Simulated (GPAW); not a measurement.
Troubleshooting GPAW: a failed run on Si₂Mn₂Y (I4/mmm, 5 atoms in the cell). The aim is a self-consistent single point with DFT PBEsol, plane waves, GPAW PAW datasets PBEsol (made by gpaw-setup).

Cell that was meant: a = 5.9191 Å, b = 5.9191 Å, c = 5.9191 Å, α = 141.28°, β = 141.28°, γ = 55.91°.

Part of the input:

```python
            mode={'name': 'pw', 'ecut': 850},
            xc='PBEsol',
            kpts={'size': (8, 8, 8), 'gamma': True},
            occupation={'name': 'fermi-dirac', 'width': 0.136},
            nbands=-9,
            convergence={'forces': 0.001},
            symmetry={'symmorphic': False, 'tolerance': 0.0005},
```

Output (repeated stretches shortened):

```
Traceback (most recent call last):
   [... frames left out ...]
TypeError: Unknown GPAW parameter: occupation
```

From the messages shown, name the fault and mend the input.

The fault is a keyword that the program does not know. The program does not know a key of this name. To fix it, use the program's own name for the key. The program stopped before any SCF iteration.

An input that runs soundly differs in these lines (not the only fix; some lines may just follow from the change or write a value another way):
```diff
-            occupation={'name': 'fermi-dirac', 'width': 0.136},
+            occupations={'name': 'fermi-dirac', 'width': 0.136},
```

With that input, the run converged in 20 iterations: free energy E − TS (from the program's reference atoms) -40.6768 eV; Fermi level (on the code's own zero) 8.34 eV; pressure -6.76 GPa; largest force (vector length) 0.387 eV/Å; size of the cell's spin moment 3.52 μB (DFT PBEsol, plane waves, GPAW PAW datasets PBEsol (made by gpaw-setup)).

On the sound input: the starting cell comes from a database of published, mostly measured structures (it also holds non-ambient and calculated ones), without a prior relaxation at this level. The run is ferromagnetic, with both Mn moments started parallel. The compound is known as an antiferromagnet whose Mn layers alternate along the c axis; that order needs a larger cell and was not run, so the energy and moment are not those of the ground state. With a pressure of about -7 GPa the cell is away from its equilibrium volume at this level.
